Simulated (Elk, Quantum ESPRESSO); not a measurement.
A Quantum ESPRESSO input for a self-consistent single point of CoAl (P1, 2 atoms in the cell) (DFT, PBE, plane waves, PSlibrary PAW (PBE) pseudopotentials):

```fortran
&control
 calculation = 'scf',
 prefix = 'run',
 outdir = './tmp/',
 pseudo_dir = './',
 tprnfor = .true.,
 tstress = .true.,
/
&system
 ibrav = 0,
 celldm(1) = 5.40461672,
 nat = 2,
 ntyp = 2,
 ecutwfc = 50,
 ecutrho = 300,
 occupations = 'smearing',
 smearing = 'gauss',
 degauss = 0.0099958,
/
&electrons
 conv_thr = 1.0d-10,
 mixing_beta = 0.3,
/
ATOMIC_SPECIES
Al    26.9815  Al.pbe-n-kjpaw_psl.1.0.0.UPF
Co    58.9332  Co.pbe-n-kjpaw_psl.1.0.0.UPF
ATOMIC_POSITIONS crystal
Al    0.49913200    0.50152100    0.49022400
Co    0.00086800   -0.00152100    0.00977600
K_POINTS automatic
8 8 8  0 0 0
CELL_PARAMETERS alat
   1.00000000     0.00000000     0.00000000
   0.00000000     1.00000000     0.00000000
   0.00000000     0.00000000     1.00000000
```

Q: Translate this input to Elk.

A: One input that does it (others would too):

```
tasks
  0

xctype
  20

tforce
  .true.

rgkmax
  8.0

gmaxvr
  18.0

lmaxapw
  10

lmaxo
  8

nxlo
  2

lorbcnd
  .true.

lradstp
  2

nrmtscf
  2.0

rmtscf
  0.94

lmaxi
  4

stype
  0

swidth
  0.00499791

avec
    5.4046167164    0.0000000000    0.0000000000
    0.0000000000    5.4046167164    0.0000000000
    0.0000000000    0.0000000000    5.4046167164

sppath
  'species/'

atoms
  2   : nspecies
  'Al.in'   : spfname
  1   : natoms; atposl, bfcmt below
  0.4991320000  0.5015210000  0.4902240000    0.0 0.0 0.0
  'Co.in'   : spfname
  1   : natoms; atposl, bfcmt below
  0.0008680000  -0.0015210000  0.0097760000    0.0 0.0 0.0

ngridk
  8 8 8
```

Basis settings and potentials, where a program has them, do not carry over. This input uses DFT, PBE, all-electron FP-LAPW, Elk's shipped species files, APW+lo basis with extra local orbitals.

The starting cell has typed, rounded lattice constants, without a prior relaxation at this level. Its atoms were displaced at random from the sites of space group no. 221.
